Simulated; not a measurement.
Run on Li₂CuBiO₄ (P1, 8 atoms in the cell): relaxation of cell and atoms.

Computed with PBEsol, PAW files made with PBE (plane waves).

```yaml
crystal:
  lattice:
    - [-2.17529, 2.17529, 4.67184]
    - [2.17529, -2.17529, 4.67184]
    - [2.17529, 2.17529, -4.67184]
  atoms:
    - { symbol: Li, position: [0.25018, 0.75190, 0.49959] }
    - { symbol: Li, position: [0.49385, 0.49795, 0.99214] }
    - { symbol: Cu, position: [0.75121, 0.24933, 0.49937] }
    - { symbol: Bi, position: [0.00293, 0.00087, 0.00100] }
    - { symbol: O, position: [0.99990, 0.50167, 0.50281] }
    - { symbol: O, position: [0.50137, 0.99733, 0.50158] }
    - { symbol: O, position: [0.24462, 0.24057, 0.00643] }
    - { symbol: O, position: [0.75595, 0.76038, 0.99708] }
```

Reference input (self-consistent single point, DFT, PBEsol, plane waves, PAW files made with PBE): kpoints.mp_grid.grid = 4 4 5; hamiltonian.xc = pbesol; hamiltonian.pseudopotentials = {kind: paw} (the program's default PAW files); scf.occupations.method = fermi_dirac; scf.occupations.width = 0.1 eV. This run's input differs from it in these lines:

```diff
@@ -22,2 +22,4 @@
   occupations: { method: fermi_dirac, width: 0.1 }
+relax:
+  cell: {}
 output:
```

Output, abridged:

```
   [... SCF lines of the steps left out ...]
relax step   1: F+E_penalty+E_count = -21482.23114814 eV  Δ(F+E_penalty+E_count) = +0.000e0 eV  max|allowed force component| = 2.517e-1 eV/Å  Δτ_max = 0.0000 Å  P = -4.980 GPa  Ω = 88.426 Å³  (14 SCF iters, dr2 threshold 1.00e-7 eV, accepted)
relax step   2: F+E_penalty+E_count = -21482.30276818 eV  Δ(F+E_penalty+E_count) = -7.162e-2 eV  max|allowed force component| = 1.037e-1 eV/Å  Δτ_max = 0.0237 Å  P = -0.704 GPa  Ω = 85.385 Å³  energy of the carried Pulay correction = +7.233e-3 eV  [...]
   [... lines left out ...]
relax step  10: F+E_penalty+E_count = -21482.34790631 eV  Δ(F+E_penalty+E_count) = -4.645e-4 eV  max|allowed force component| = 3.012e-3 eV/Å  Δτ_max = 0.0048 Å  P = +0.027 GPa  Ω = 84.363 Å³  energy of the carried Pulay correction = +3.098e-4 eV  [...]
relax step  11: F+E_penalty+E_count = -21482.34756286 eV  Δ(F+E_penalty+E_count) = +3.435e-4 eV  max|allowed force component| = 3.050e-3 eV/Å  Δτ_max = 0.0000 Å  P = +0.022 GPa  Ω = 84.363 Å³  stress off target by 3.87e-2 GPa  SCF on the basis [...]
basis re-selected at this cell: Δ(F+E_penalty+E_count) = +3.435e-4 eV, ΔP = -0.004 GPa vs the last step
Free energy (F): -21482.347563 eV
Internal energy: -21482.222454 eV  (E = F + TS)
E sigma→0 (E₀):  -21482.285009 eV
Entropy (-TS):   -0.125109 eV (-15.639 meV/atom)
Fermi energy:    9.603862 eV
--- Forces (eV/Å), atoms counted from 1 ---
  atom   1  Li    -0.00051539     0.00014406     0.00028792
  atom   2  Li     0.00077505    -0.00029225     0.00000884
  atom   3  Cu     0.00007591    -0.00054952    -0.00067315
  atom   4  Bi     0.00019856     0.00045235    -0.00018289
  atom   5  O     -0.00066629     0.00113999     0.00238697
   [... lines left out ...]
  cell:  # Å, volume = 84.3631 Å³
   [... lines left out ...]
    - { symbol: O, position: [0.9861992289182707, 0.48581204283423063, 0.5004245185362953] }
    - { symbol: O, position: [0.514194960066642, 0.013630530831765615, 0.4994214904185835] }
    - { symbol: O, position: [0.2521092108852189, 0.25256687268656447, 0.0005226187288596382] }
    - { symbol: O, position: [0.7475883238893807, 0.7478493541810078, -0.0004162071175054453] }
```

The run converged. 

Summary of the result:
- Free energy E − TS (on the zero of these files) = -21482.3476 eV
- Fermi level (on the code's own zero) = 9.60 eV
- Pressure = 0.02 GPa
- Largest force (vector length) = 0.004 eV/Å
- Final cell = a = b = 5.3663 Å, c = 5.3645 Å, α = β = 131.70°, γ = 70.68°
- Final volume per atom = 10.55 Å³
- Relaxation steps = 11

The starting cell comes from a database of computed structures (which also holds hypothetical and non-ambient phases and stackings), without a prior relaxation at this level. Its atoms were displaced at random from the sites of space group no. 119. Spin polarisation is off, so a magnetic state, if there is one, cannot be reached. The program's pressure includes its estimate of the finite-basis (Pulay) stress. The run gives no clean gap (levels at the Fermi energy touch, overlap or are partly filled at this smearing), which alone does not show that the compound is a metal.

Cost on one core of a shared machine: roughly 90 s.

Keys are those of the program.
